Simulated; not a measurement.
# Carrier doping in MgO

Take MgO (space group P6_3/mmc, No. 194; a cell from a computed database, its experimental status unchecked) as the base.

MgO is modelled in the hexagonal space group P6₃/mmc (No. 194), Pearson symbol hP4. Conventional cell: a = 3.4939 Å, b = 3.4939 Å, c = 4.1941 Å, α = 90.00°, β = 90.00°, γ = 120.00°. Mg on 2c is surrounded by 5 O at 2.017–2.097 Å (trigonal bipyramidal). O on 2d has 5 Mg at 2.017–2.097 Å (trigonal bipyramidal). (Neighbours: up to the widest gap in distance over summed covalent radii, below 1.35, at either atom; cation-cation and far metal-metal contacts left out.)

Carriers are added at fixed cell with a uniform background; the Fermi–Dirac width is that of 300 K.

All numbers come from PBEsol (PAW, no SOC), without spin polarisation. Dense holes in the O 2p bands may spin-polarise, which was not tried.

Candidates:
(a) holes 2.0×10^21 cm⁻³
(b) holes 1.0×10^21 cm⁻³
(c) holes 2.0×10^22 cm⁻³
(d) electrons 1.0×10^21 cm⁻³

For the base:

| Item | Value |
|---|---|
| Gap between the host's bands | 3.27 eV |

Order them by gap between the host's bands, highest first.

(c) holes 2.0×10^22 cm⁻³ (4.53 eV), (a) holes 2.0×10^21 cm⁻³ (3.41 eV), (b) holes 1.0×10^21 cm⁻³ (3.35 eV), (d) electrons 1.0×10^21 cm⁻³ (3.24 eV)

Carriers are added with a uniform compensating background; total energy and stress of such cells depend on the potential's zero and are not compared; many-body gap narrowing is missing at this level. No phonon test of stability was made. This is not the structure that MgO has at room temperature and ambient pressure.
